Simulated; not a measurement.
The starting structures come from a database of crystals and need not be the phases stable at ambient conditions.

Input:

```
MgSe
1.0
    3.86607     0.00000     0.00000
    0.00000     3.86607     0.00000
    1.93304    -1.93304     2.73373
Mg Se
1 1
Direct
  0.00000   0.00000   0.00000
  0.50000   0.50000   0.00000
```

Space group of this cell: Fm-3m, rock salt. The cell is taken as given.

Computed with r2SCAN (plane waves, PAW).

The current runs along the normal of the first two printed vectors; no spin-orbit coupling. Scaled by the factor s: the length along the current (ions clamped). The meshes follow the cell: 12×12×12 and 8×8 across at s = 0.97, 12×12×12 and 8×8 across at s = 1.00, 10×10×10 and 8×8 across at s = 1.03.

| s | mean pressure (GPa) | slowest mid-gap decay constant κ (1/Å) |
|---|---|---|
| 0.97 | 2.5 | 0.213 |
| 1.00 | 0.2 | 0.197 |
| 1.03 | -1.6 | ? |

Problem. Take the slope of the slowest mid-gap decay constant κ against ln s from the two given rows, extrapolate to s = 1.03, and say what the run there gives.

Solution. Slope = (0.213 − 0.197) / ln 0.97 = -0.525 1/Å. The line gives 0.197 + (-0.525) × ln 1.03 = 0.181 1/Å. The run gives 0.182 1/Å, 0.001 1/Å over the line, 3 % of the predicted step.
